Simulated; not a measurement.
A constructed model of the (111) surface of fcc Al, p(2x2) layer of I, one a cell, on the site that continues the host's stacking (bottom of the slab: a bare face, its two planes held)

Level of theory: PBE (plane waves to 420 eV, PAW).

Model: 25-atom slab, 13.8 Å thick at the start with caps and adatoms (thin: gaps and levels are the slab's own), 8x8x1 mesh, Fermi-Dirac 0.1 eV, dipole correction, 8 atoms held, the rest relaxed; held to the start's symmetry, so lower structures may exist; no spin, no spin-orbit, no U. It is one candidate, not shown to be the stable structure of the face.

* **work function of the top face**: 4.58 eV
* **energy released by relaxation**: 0.41 eV
* **cost**: about 3.0 core-minutes (a rough figure)
